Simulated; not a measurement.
Run on LiLuO2 (I4_1/amd, 8 atoms in the cell): zone-centre phonon calculation.

Method: LDA (PW92), default PAW files made with PBE (plane waves).

```
LiLuO2
1.0
   -2.14404     2.14404     4.95312
    2.14404    -2.14404     4.95312
    2.14404     2.14404    -4.95312
Li Lu O
2 2 4
Direct
  0.25000   0.75000   0.50000
  0.50000   0.50000   0.00000
  0.00000   0.00000   0.00000
  0.75000   0.25000   0.50000
  0.77612   0.77612   0.00000
  0.52612   0.02612   0.50000
  0.97388   0.47388   0.50000
  0.22388   0.22388   0.00000
```

Reference input (self-consistent single point, DFT, LDA (PW92), plane waves, default PAW files made with PBE): basis.ecutwfc = 420 eV; kpoints.mp_grid.grid = 8 8 8; hamiltonian.xc = lda; hamiltonian.pseudopotentials = {kind: paw} (the program's default PAW files); scf.occupations.method = fixed. This run's input differs from it in these lines:

Input:
```diff
@@ -18,3 +18,3 @@
   mp_grid:
-    grid: [8, 8, 8]
+    grid: [4, 4, 4]
 hamiltonian:
@@ -26,6 +26,6 @@
     method: fixed
-output:
-  forces: true
-  eigenvalues: true
-  stress: true
+phonons:
+  method: dfpt
+  dielectric: true
+  rigid_motions: translations
```

Output (repeated stretches shortened):

```
SCF iter   1: F=—  HF=-31624.658961 eV  |F-HF|=—  |Δ(HF+E_count)|=         —  Δρ=1.72e-2  dr2=2.49e-1  ethr=1.77e-3  ⟨swp⟩=5.7  Hψ=6487  notcnv=0  defer=185
all-band conjugate gradients solve this SCF's bands
preconditioner: auto → Resta (q_TF=auto, 2.670 Å⁻¹)
SCF iter   2: F=—  HF=-31624.582618 eV  |F-HF|=—  |Δ(HF+E_count)|=   7.63e-2  Δρ=4.49e-3  dr2=6.67e-3  ethr=3.12e-4  ⟨swp⟩=3.6  Hψ=3607  notcnv=0  defer=215
   [... lines left out ...]
SCF iter   8: F=—  HF=-31624.578864 eV  |F-HF|=—  |Δ(HF+E_count)|=   2.54e-6  Δρ=1.23e-5  dr2=1.04e-7  ethr=2.81e-9  ⟨swp⟩=2.1  Hψ=2781  notcnv=0  defer=121
SCF iter   9: F=—  HF=-31624.578864 eV  |F-HF|=—  |Δ(HF+E_count)|=   2.31e-8  Δρ=3.25e-6  dr2=7.54e-9  ethr=1.30e-10  ⟨swp⟩=2.1  Hψ=2984  notcnv=0  defer=120
SCF iter  10: F=—  HF=-31624.578864 eV  |F-HF|=—  |Δ(HF+E_count)|=   1.07e-9  Δρ=2.81e-7  dr2=7.55e-11  ethr=1.00e-12  ⟨swp⟩=18.9  Hψ=19271  notcnv=0
SCF iter  11: F=-31624.578864 eV  HF=-31624.578864 eV  |F-HF|=1.46e-11  |Δ(HF+E_count)|=  2.18e-11  Δρ=1.30e-7  dr2=1.22e-11  ethr=1.00e-12  ⟨swp⟩=8.2  Hψ=11701  notcnv=0
SCF 1 converged in 11 iterations: F = -31624.578864 eV  dr2 = 1.22e-11
DFPT response loops at Γ: preconditioner auto → none (the input reference at scf.mixing.eps_inf says where Resta's filter doesn't serve); β = 0.50 …
── the response to a field inside a basis, on 4×4×4 k-points: an SCF that follows is theirs, and a resumed run solves both again ──
Crystal: 8 atoms, lattice volume = 91.076 Å³
Bands: 41, of which v1, the nominal top of the filled ones, is band 40 counted from 1 (39 counted from 0)
k-points: 11 of 64
Initial density: handed on by an earlier stage of this run
Initial wavefunctions: pseudopotential atomic-orbital guess (no wavefunctions were taken with the density)
Eigensolver: Dense (11 Hₖ)
   [... lines left out ...]
WARN: field response: ε∞ stands inside a basis, on 4×4×4 points …
Free energy (F): -31624.578864 eV
Fermi energy:    9.988431 eV
   [... lines left out ...]
        117.46      2             0.0000
        122.92      1             0.0000
        133.28      2             0.0000
   [... 14 lines left out ...]
  optical modes at Γ + LO–TO along q̂ = [0.0000, 0.0000, 1.0000]:
      ω (cm⁻¹)  modes    IR ((D/Å)²/amu)
        117.46      2             0.0000
        122.92      1             0.0000
        133.28      2             0.0000
   [... 11 lines left out ...]
```

The run's two SCF cycles took 16 iterations in all, 11 of them in the first. 

Summary of the result:
- Free energy E − TS (on the zero of these files): -31624.5789 eV
- Top of the valence band (on the code's own zero): 9.99 eV
- Gap on the k-point mesh: 4.00 eV
- Zone-centre frequencies (cm⁻¹; negative means imaginary): 0, 0, 0, 117, 117, 123, 133, 133, 176, 179, 179, 208, 291, 315, 315, 333, 333, 417, 421, 476, 489, 489, 539, 539
- ε∞ at this k-point mesh, which may be far from converged in small-gap cells (xx, yy, zz): 3.97, 3.97, 4.04
- Born charges at this mesh (mean of the diagonal, e): Li 1.09, Li 1.09, Lu 3.68, Lu 3.68, O -2.39, O -2.39, O -2.39, O -2.39

The starting cell comes from a database of computed structures (which also holds hypothetical and non-ambient phases and stackings), without a prior relaxation at this level. Its lattice was rescaled by up to half a per cent. Spin-orbit coupling is off. The frequencies listed for the zone centre hold no LO-TO term.

Cost on one core of a shared machine: roughly 4 min.
